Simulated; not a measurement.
AlSb: response to strain

Base system: AlSb in the zinc blende structure (space group F-43m, No. 216; a = 6.1572 Å). Axes: x, y, z lie along the cube axes.

Strains are applied to the cell and any free atomic positions relax; under biaxial strain the out-of-plane vector relaxes too; under stress the whole cell relaxes.

Levels (PAW, earlier PAW set): PBEsol (420 eV, without spin-orbit coupling); r2SCAN (500 eV, without spin-orbit coupling); HSE06 (420 eV, spin-orbit coupling left out); PBEsol+SOC (420 eV, noncollinear with spin-orbit coupling); HSE06+SOC (420 eV, noncollinear with spin-orbit coupling).

Band gaps by level, all at the geometries relaxed with PBEsol:

```csv
case,PBEsol,r2SCAN,HSE06,PBEsol+SOC,HSE06+SOC
base,1.14 eV,1.49 eV,1.77 eV,0.93 eV,1.54 eV
"biaxial strain +1.29 %, plane normal [110], relaxed out of plane",1.04 eV,1.39 eV,1.68 eV,0.88 eV,1.50 eV
isotropic strain −4.54 %,0.86 eV,1.24 eV,1.49 eV,0.64 eV,1.25 eV
isotropic strain +2.32 %,0.96 eV,1.51 eV,1.74 eV,0.76 eV,1.52 eV
"uniaxial stress, 2 GPa compression along z",0.72 eV,1.04 eV,1.30 eV,0.57 eV,1.14 eV
```

A biaxial case was relaxed in a doubled cell and then solved in the primitive one. Single points use the geometry relaxed with PBEsol. The hybrid gap comes from the SCF mesh plus the semilocal run's edge points and a few special points and is an upper bound. The spin-orbit shifts are approximate. Spin-orbit coupling, missing from the scalar runs, can matter with Sb. Stability under load was not tested beyond the relaxation.
